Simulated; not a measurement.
Run on RbSrCO₃F (P3m1, 7 atoms in the cell): relaxation of the atoms.

Method of the run: LDA (PW92), default PAW files made with PBE (plane waves).

The change in words: one atom moved by 0.15 angstrom; relax: default → atoms; relax.f_tol: default → 0.2 eV/Å. Reference geometry:
```
RbSrCO3F
1.0
    5.39096     0.00000     0.00000
   -2.69548     4.66871     0.00000
    0.00000     0.00000     4.87987
Rb Sr C O F
1 1 1 3 1
Cartesian
  2.69549   1.55624   0.00000
  0.00000   0.00000   2.43993
  0.00000   3.11248   2.43993
  0.00000   4.41988   2.43993
  1.13225   2.45877   2.43993
 -1.13225   2.45877   2.43993
  0.00000   0.00000   0.00000
```

Reference input (self-consistent single point, DFT, LDA (PW92), plane waves, default PAW files made with PBE): basis.ecutwfc = 30.9 Ry; kpoints.mp_grid.grid = 5 5 5; hamiltonian.xc = lda; hamiltonian.pseudopotentials = {kind: paw} (the program's default PAW files); scf.occupations.method = fermi_dirac; scf.occupations.width = 0.0015 Ry. This run's input differs from it in these lines:

```diff
@@ -6,3 +6,3 @@
   atoms:
-    - { symbol: Rb, position: [0.666667, 0.333333, 0.000000] }
+    - { symbol: Rb, position: [0.666667, 0.333333, 0.030739] }
     - { symbol: Sr, position: [0.000000, 0.000000, 0.500000] }
@@ -22,2 +22,4 @@
   occupations: { method: fermi_dirac, width: 0.0015 Ry }
+relax:
+  f_tol: 0.2
 output:
```

Log, with long lists cut:

```
   [... SCF lines of the steps left out ...]
relax step   1: F+E_penalty+E_count = -9324.33433552 eV  Δ(F+E_penalty+E_count) = +0.000e0 eV  max|allowed force component| = 1.143e0 eV/Å  Δτ_max = 0.0000 Å  (6 SCF iters, dr2 threshold 1.00e-4 eV, accepted)
relax step   2: F+E_penalty+E_count = -9324.26518294 eV  Δ(F+E_penalty+E_count) = +6.915e-2 eV  max|allowed force component| = 6.423e-1 eV/Å  Δτ_max = 0.1912 Å  (7 SCF iters, dr2 threshold 8.17e-5 eV, rejected (line search))
relax step   3: F+E_penalty+E_count = -9324.34682865 eV  Δ(F+E_penalty+E_count) = -1.249e-2 eV  max|allowed force component| = 1.139e0 eV/Å  Δτ_max = 0.0691 Å  (8 SCF iters, accepted)
relax step   4: F+E_penalty+E_count = -9324.36951689 eV  Δ(F+E_penalty+E_count) = -2.269e-2 eV  max|allowed force component| = 4.010e-1 eV/Å  Δτ_max = 0.0546 Å  (5 SCF iters, dr2 threshold 8.10e-5 eV, accepted)
relax step   5: F+E_penalty+E_count = -9324.37948234 eV  Δ(F+E_penalty+E_count) = -9.965e-3 eV  max|allowed force component| = 5.312e-3 eV/Å  Δτ_max = 0.0407 Å  (7 SCF iters, accepted)
the relaxation is at rest under the 6 symmetry operations that the run kept from its start: a minimum is not shown …
Free energy (F): -9324.379482 eV
Internal energy: -9324.379482 eV  (E = F + TS)
E sigma→0 (E₀):  -9324.379482 eV
Fermi energy:    5.348127 eV
--- Forces (eV/Å), atoms counted from 1 ---
  atom   1  Rb    -0.00000000     0.00000000    -0.00209837
  atom   2  Sr     0.00000000     0.00000000    -0.00516930
  atom   3  C      0.00000000     0.00000000     0.00265358
  atom   4  O     -0.00000000    -0.00531217     0.00326916
  atom   5  O     -0.00460047     0.00265608     0.00326916
  atom   6  O      0.00460047     0.00265608     0.00326916
   [... lines left out ...]
    - { symbol: O, position: [0.47142283761307135, 0.9428456752261427, 0.5038077136999789] }
    - { symbol: O, position: [0.4714228376130713, 0.5285771623869285, 0.5038077136999789] }
    - { symbol: O, position: [0.05715432477385721, 0.5285771623869286, 0.5038077136999789] }
    - { symbol: F, position: [7.0647400052346375e-19, 1.9931678933440376e-20, 0.005052033696262423] }
```

The run converged. 

Summary of the result:
```
Item                                                      Value
------------------------------------------------  -------------
Free energy E − TS (on the zero of these files)   -9324.3795 eV
Top of the valence band (on the code's own zero)        3.46 eV
Gap on the k-point mesh                                 3.73 eV
Pressure                                              -5.25 GPa
Largest force (vector length)                        0.006 eV/Å
Relaxation steps                                              5
```

The starting cell comes from a database of computed structures (which also holds hypothetical and non-ambient phases and stackings), without a prior relaxation at this level. Its lattice was rescaled by up to half a per cent. For this run, on top of that: one atom moved by 0.15 angstrom. The relaxation keeps the symmetry of its start, so its end need not be a minimum. The program's pressure includes its estimate of the finite-basis (Pulay) stress. Without the estimate this run gives -5.83 GPa.

Cost on one core of a shared machine: roughly 50 s.

Keys are those of the program.
